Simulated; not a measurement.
```xyz
8
Lattice="4.5113 0.0000 0.0000 0.0000 6.3800 0.0000 0.0000 0.0000 9.3204" Properties=species:S:1:pos:R:3 pbc="T T T"
Na     0.0000     0.0000     0.0000
I      0.0000     3.1900     0.0000
K      2.2557     3.1900     2.5240
Cl     2.2557     0.0000     2.2628
K      0.0000     0.0000     4.6602
Cl     0.0000     3.1900     4.6602
K      2.2557     3.1900     6.7964
Cl     2.2557     0.0000     7.0575
```

Computed with PBE (plane waves to 420 eV, PAW). Scalar-relativistic, without spin–orbit coupling; PBE gaps are too small against experiment; with elements this heavy it can move edges by tenths of an eV. Its k-point mesh 5×4×3, Fermi–Dirac width 0.01 eV.

This cell holds two materials in layers. Name them, and give its gap.

A (110) superlattice of 1 layers of NaI and 3 of KCl (both in the rock salt type), in-plane lattice that of KCl; the cell holds Na1I1K3Cl3.
* **strain of bulk NaI held on this lattice, in plane and along the normal**: -2.30 %, then +1.85 %
* **PBE gap of the superlattice over the mesh and listed points off it**: 3.81 eV
